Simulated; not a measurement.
The structure below was relaxed with PBE/PAW, no spin-orbit coupling.

Space group P4₂/mnm (No. 136); a = b = 5.9041 Å, c = 3.4016 Å, α = β = γ = 90.00°

```
atom  site  symmetry       x       y       z
----  ----  --------  ------  ------  ------
Ti      2a      m.mm  0.0000  0.0000  0.0000
S       4f      m.2m  0.3017  0.3017  0.0000
```

Write out a cell with all atoms.


```xyz
6
Lattice="5.9041 0.0000 0.0000 0.0000 5.9041 0.0000 0.0000 0.0000 3.4016" Properties=species:S:1:pos:R:3 pbc="T T T"
Ti     0.0000     0.0000     0.0000
Ti     2.9520     2.9520     1.7008
S      1.7815     1.7815     0.0000
S      4.7335     1.1705     1.7008
S      1.1705     4.7335     1.7008
S      4.1225     4.1225     0.0000
```
This is the conventional cell.

A substituted structure can be a hypothetical phase: it was relaxed in the symmetry of its start and not tested for stability. No spin polarisation for TiS2.
